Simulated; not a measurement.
Take PbSe in the rock salt structure (space group Fm-3m, No. 225; a = 6.2178 Å) as the base. Axes: x, y, z lie along the cube axes.

Method: plane-wave PAW DFT at the PBE level (unnamed code 420 eV), no spin-orbit coupling.

It is then changed as follows: biaxial strain +2.08 %, plane normal [111], relaxed out of plane (Cartesian); in-plane vectors clamped, the third vector and the atoms free.

**Question.** What does the calculation give for the energy relative to the base and out-of-plane strain after the change?

**Answer.** The energy rises by 5.5 meV/atom; the out-of-plane strain comes out as -2.12 %.

No phonon test of stability was made.
